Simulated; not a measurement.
```
CELL_PARAMETERS angstrom
      4.06308     0.00000     0.00000
     -2.03154     3.51873     0.00000
      0.00000     0.00000    39.29128
ATOMIC_POSITIONS crystal
  Be 0.00000 0.00000 0.99772
  Te 0.00000 0.00000 0.06016
  Be 0.33333 0.66667 0.08044
  Te 0.33333 0.66667 0.14286
  Be 0.66667 0.33333 0.16320
  Te 0.66667 0.33333 0.22561
  Be 0.00000 0.00000 0.24596
  Te 0.00000 0.00000 0.30837
  Be 0.33333 0.66667 0.32871
  Te 0.33333 0.66667 0.39113
  Be 0.66667 0.33333 0.41148
  Te 0.66667 0.33333 0.47389
  Be 0.00000 0.00000 0.49424
  Te 0.00000 0.00000 0.55668
  Be 0.33333 0.66667 0.57691
  Te 0.33333 0.66667 0.63906
  Zn 0.66667 0.33333 0.66654
  Se 0.66667 0.33333 0.72916
  Zn 0.00000 0.00000 0.75017
  Se 0.00000 0.00000 0.81329
  Zn 0.33333 0.66667 0.83431
  Se 0.33333 0.66667 0.89742
  Zn 0.66667 0.33333 0.91853
  Se 0.66667 0.33333 0.98190
```

Values marked by level come from PBE (plane waves to 420 eV, PAW); HSE06 (plane waves to 420 eV, PAW). Geometries and values that name no level are of the first. No spin–orbit coupling; with elements this heavy it can move edges by tenths of an eV. Its k-point mesh 9×9×1, Fermi–Dirac width 0.01 eV. HSE06 ran on meshes of its own (6×6×2); its edges and gaps are taken over the mesh and over extra points off it, mostly where PBE has its edges.

Task: This cell holds two materials in layers. Name them, and give its gap and valence offset.

Result: A (111) superlattice of 8 double layers of BeTe and 4 of ZnSe (both in the zinc blende type), in-plane lattice that of GaAs; the cell holds Be8Te8Zn4Se4. Offsets are the edge of ZnSe less that of BeTe. The two interfaces are unlike (Te–Zn bonds at one, Se–Be at the other) and the axis is polar, so electric fields can cross the layers and the offset can differ between the interfaces; one value can't show this.
```
Property                                                                                Result
-----------------------------------------------------------------------  ---------------------
strain of bulk BeTe held on this lattice, in plane and along the normal  +1.45 %, then -0.57 %
PBE gap of the superlattice over the mesh and listed points off it                     0.91 eV
valence offset, ZnSe less BeTe (PBE)                                                  -0.51 eV
valence offset, ZnSe less BeTe (HSE06 edges on the PBE line-up)                       -0.70 eV
```
